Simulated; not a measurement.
Consider a (001) superlattice of 7 unit cells of BaTiO3 and 3 of SrHfO3 (both in the cubic perovskite type), in-plane lattice that of SrHfO3; the cell holds Ba7O30Ti7Sr3Hf3 (BaTiO3 and SrHfO3 held in this type, which need not be the stable form; untilted, as the cell's symmetry holds it, where a distortion can lie lower; ending in P4mm with a mean c/a of 0.96, so no longer cubic).

Method: PBE (plane waves to 420 eV, PAW). Spin–orbit coupling is left out; the runs are not spin-polarised; PBE gaps are too small against experiment. Its k-point mesh 6×6×1, Fermi–Dirac width 0.01 eV.

Problem. Predict its period and gap.

Solution. 
```
Item                                                                                      Result
-------------------------------------------------------------------------  ---------------------
period                                                                                   39.98 Å
in-plane lattice vector                                                                  4.150 Å
strain of bulk BaTiO3 held on this lattice, in plane and along the normal  +3.26 %, then -2.14 %
PBE gap of the superlattice over the mesh and listed points off it                       1.62 eV
```
